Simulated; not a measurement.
MgSnN₂ (Pna2₁, No. 33, 16 atoms in the cell; start mp-1029791)

Computed with r²SCAN (PAW).

Settings: plane-wave cutoff 500 eV, 8×6×8 k mesh (along the axes of the cell as run), Fermi–Dirac smearing 0.05 eV, scalar-relativistic PAW data made under PBE.

Cell (relaxed at this level):

```
MgSnN2
1.0
    5.91313     0.00000     0.00000
    0.00000     6.87871     0.00000
    0.00000     0.00000     5.47752
Mg Sn N
4 4 8
Direct
  0.58323   0.87540   0.99295
  0.41677   0.12460   0.49295
  0.91677   0.37540   0.49295
  0.08323   0.62460   0.99295
  0.58336   0.37430   0.99574
  0.41664   0.62570   0.49574
  0.91664   0.87430   0.49574
  0.08336   0.12570   0.99574
  0.57880   0.37791   0.37495
  0.42120   0.62209   0.87495
  0.92120   0.87791   0.87495
  0.07880   0.12209   0.37495
  0.58522   0.87239   0.37737
  0.41478   0.12761   0.87737
  0.91478   0.37239   0.87737
  0.08522   0.62761   0.37737
```

```yaml
band_gap: 1.58 eV (on the SCF k mesh)
```

Note: the relaxation could not lower the start's symmetry, so the cell can be a saddle point above a distorted one.

Spin–orbit coupling is not included.

The computed numbers hold no vibrational or temperature effects.

The result took about 14 core-minutes (a rough figure).

A start named mp-… is a Materials Project structure, which need not be a measured phase.
